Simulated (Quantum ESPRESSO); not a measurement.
# Quantum ESPRESSO on the (001) slab of VSe2 (cut from a parent of space group no. 164; 3 atoms in the cell)

The first run did not converge. Several remedies were tried. Method: DFT, LDA (PZ), plane waves, GBRV 1.5 ultrasoft (LDA) pseudopotentials.

Input:

```fortran
&CONTROL
  calculation = 'scf'
  prefix = 'scf'
  outdir = './tmp/'
  pseudo_dir = './'
  tprnfor = .true.
  tstress = .true.
/
&SYSTEM
  ibrav = 0
  nat = 3
  ntyp = 2
  ecutwfc = 50
  ecutrho = 400
  occupations = 'smearing'
  smearing = 'gauss'
  degauss = 0.0073499
  nspin = 2
  starting_magnetization(1) = 0.154
/
&ELECTRONS
  conv_thr = 1.0d-10
  mixing_beta = 0.3
/
ATOMIC_SPECIES
V     50.9415  v_lda_v1.4.uspp.F.UPF
Se    78.9710  se_lda_v1.uspp.F.UPF
ATOMIC_POSITIONS {crystal}
V     0.0000000000    0.0000000000    0.4999970000
Se    0.6666666667    0.3333333333    0.4105890000
Se    0.3333333333    0.6666666667    0.5894110000
K_POINTS {automatic}
5 5 1  0 0 0
CELL_PARAMETERS {angstrom}
   3.4091786420     0.0000000000     0.0000000000
  -1.7045893210     2.9524353100     0.0000000000
   0.0000000000     0.0000000000    17.0486860000
```

Output (repeated stretches shortened):

```
     Self-consistent Calculation

     iteration #  1     ecut=    50.00 Ry     beta= 0.30

     Threshold (ethr) on eigenvalues was too large:
     Diagonalizing with lowered threshold

     negative rho (up, down):  2.664E-04 3.167E-04

     total energy              =    -231.57166877 Ry
     estimated scf accuracy    <       0.11161298 Ry

     total magnetization       =     1.01 Bohr mag/cell
     absolute magnetization    =     1.52 Bohr mag/cell

     iteration #  2     ecut=    50.00 Ry     beta= 0.30

     negative rho (up, down):  2.569E-04 3.544E-04

     total energy              =    -231.57472312 Ry
     estimated scf accuracy    <       0.09401804 Ry

     total magnetization       =     0.95 Bohr mag/cell
   [... lines left out ...]

   [... 95 blocks of this kind left out ...]

     iteration # 99     ecut=    50.00 Ry     beta= 0.30

     negative rho (up, down):  2.151E-04 4.502E-04

     total energy              =    -231.59431385 Ry
     estimated scf accuracy    <       0.00003894 Ry

     total magnetization       =     0.58 Bohr mag/cell
     absolute magnetization    =     0.80 Bohr mag/cell

     iteration #100     ecut=    50.00 Ry     beta= 0.30

     negative rho (up, down):  2.138E-04 4.515E-04

     total energy              =    -231.59431519 Ry
     estimated scf accuracy    <       0.00004476 Ry

     total magnetization       =     0.61 Bohr mag/cell
     absolute magnetization    =     0.83 Bohr mag/cell
     End of self-consistent calculation

     convergence NOT achieved after 100 iterations: stopping

   JOB DONE.
```

Q: Which changes of the SCF settings fix it?

A: Other changes might work too. Of those tried, either of two gave convergence by itself: mixing_ndim from its default to 16, or smearing from gauss to fd together with degauss from 0.0073499 Ry to 0.0147 Ry. Both runs ended non-magnetic, though they started with a moment on V; whether a magnetic state lies lower was not tested. The energies include the smearing term, so their difference reflects the change of smearing and doesn't show that one run found a better state.

```
change                                                          ending  iterations  energy (eV/atom)  net moment (μB/atom)
-------------------------------------------------------  -------------  ----------  ----------------  --------------------
mixing_beta: 0.3 → 0.05                                  not converged         100                 –                     –
mixing_beta: 0.3 → 0.8                                   not converged         100                 –                     –
mixing_ndim: default → 16                                    converged          31        -1050.3418                  0.00
smearing: gauss → fd; degauss: 0.0073499 Ry → 0.0147 Ry      converged          17        -1050.3836                  0.00
```

The starting cell comes from a database of computed structures (which also holds hypothetical and non-ambient phases and stackings), without a prior relaxation at this level. The slab is cut from that crystal, and its faces are unrelaxed. Its lattice was rescaled by up to half a per cent.
